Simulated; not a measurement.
# SiSn (model structure, started from the NiAs type with Sn on the Ni site and Si on the As site, P6₃/mmc, No. 194, 4 atoms in the cell): properties by level of theory

```tsv
level (code)	equilibrium lattice constant a (Å)	lattice parameter c (Å)	formation enthalpy (eV/atom)
PBE	(withheld)	7.054	(withheld)
PBEsol	3.800	7.016	0.330
PBE-D3(BJ)	3.798	7.025	(withheld)
```

What belongs in the gaps?


- PBE, equilibrium lattice constant a (Å): 3.873
- PBE, formation enthalpy (eV/atom): 0.372
- PBE-D3(BJ), formation enthalpy (eV/atom): 0.349

The program's density-functional and Hartree–Fock values are scalar-relativistic unless marked +SOC, with PAW data made under PBE.

Static lattice: no zero-point or thermal effects. Formation enthalpies are relative to β-Sn and diamond-type Si at the same level.

A model structure was made by putting elements into a prototype or built by hand; it is no filed structure, need not be a known phase, and can be a saddle point held by its symmetry.
